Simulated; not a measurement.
AlSb: thickness series

Take AlSb in the zinc blende structure (space group F-43m, No. 216; a = 6.177 Å) as the base. Axes: x, y, z lie along the cube axes.

Free-standing slabs (2 atom(s) a layer) normal to [110] with 15 Å of vacuum; in-plane cell held at bulk. The atoms were relaxed within the starting symmetry, which keeps the single layer flat, and likewise the middle layer of the slabs with an odd number of layers.

Level of theory: r2SCAN (PAW, no spin-orbit coupling).

Notes on the quantities. excess energy per area of both faces: slab less bulk energy over the cell's area: twice a surface energy.

| variant | thickness between the outermost nuclei | band gap | excess energy per area of both faces |
|---|---|---|---|
| base | – | 1.51 eV | – |
| 1 layer | – | zero | – |
| 2 layers | 2.71 Å | 1.73 eV | 1.07 J/m² |
| 3 layers | 4.86 Å | (withheld) | (withheld) |
| 4 layers | 7.10 Å | 1.05 eV | 1.28 J/m² |
| 5 layers | 9.23 Å | 0.83 eV | 1.31 J/m² |
| 6 layers | 11.44 Å | 0.97 eV | 1.30 J/m² |
| 7 layers | 13.61 Å | 0.85 eV | 1.30 J/m² |

### Question
Complete the table.

### Answer

- 3 layers, band gap: 0.30 eV
- 3 layers, excess energy per area of both faces: 1.36 J/m²

The excess energy carries the mismatch between the slab's and the bulk's meshes. With Sb present, leaving out spin-orbit coupling can change the band edges. Stability against distortions was not tested. The final runs are not spin-polarised. The zero gap of the single layer and the small gap of the 3-layer slab can change with the level of theory.
